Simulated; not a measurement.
The parent structure is RbCaH3 in the cubic perovskite structure (space group Pm-3m, No. 221; a = 4.4716 Å).

The change: the cell is scaled by 0.9919 in all directions, atoms relaxed at fixed cell.

Levels (PAW): PBEsol (420 eV, without spin-orbit coupling); r2SCAN (500 eV, no spin-orbit coupling).

The geometry is relaxed with PBEsol.

| Item | Result |
|---|---|
| PBEsol pressure | 6.5 kbar |
| PBEsol lowest conduction level above the VBM at special points | M 3.02 eV; R 4.42 eV; X 5.68 eV; Γ 6.19 eV |
| PBEsol width of the top valence band | 0.51 eV |

With r2SCAN at the same geometry, the pressure increases by 8.65 kbar to 15.2 kbar; the lowest conduction level above the VBM at special points becomes M 3.73 eV; R 5.10 eV; X 6.43 eV; Γ 6.99 eV (PBEsol: M 3.02 eV; R 4.42 eV; X 5.68 eV; Γ 6.19 eV); the width of the top valence band falls by 0.02 eV, from 0.51 eV to 0.49 eV.

Single points use the geometry relaxed with PBEsol. Their cutoffs differ, which shifts pressures a little. The levels and masses belong to the bands next to the band gap. The cells carry an imposed strain or load. Whether these cells are dynamically stable was not tested. Many cubic perovskites are stable only at high temperature; tilts and polar distortions were not tested.
